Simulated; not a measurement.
Thermal properties of InP in the zinc blende structure at 300 K from the quasi-harmonic free energy (plane waves, PAW), under LDA at two pressures and with two sets of meshes. C_P is per mole of InP. The first row is the reference, at zero pressure. Dynamical quadrupoles are not included in the interpolation of the phonons between the solved wave vectors.

```
run                                q mesh / k mesh  V (Å³/atom)  α_L (10⁻⁶/K)  bulk modulus B_T (GPa)     γ  C_P (J/mol/K)
--------------------------------  ----------------  -----------  ------------  ----------------------  ----  -------------
LDA                               5×5×5 / 10×10×10        24.87           4.5                    68.1  0.61           45.2
LDA, coarser phonon mesh (3×3×3)     3×3×3 / 9×9×9        24.86           4.1                    68.1  0.56           45.2
LDA, pressure 5 GPa               5×5×5 / 10×10×10        23.34             …                       …  0.30           44.4
```

Question: Complete the blanks.

Answer: 
- LDA, pressure 5 GPa, α_L (10⁻⁶/K): 1.7
- LDA, pressure 5 GPa, bulk modulus B_T (GPa): 89.6

Whether this phase is the stable one at each condition was not tested.

The PAW data sets were generated under PBE and are used here with LDA.

The program is a first-principles code.
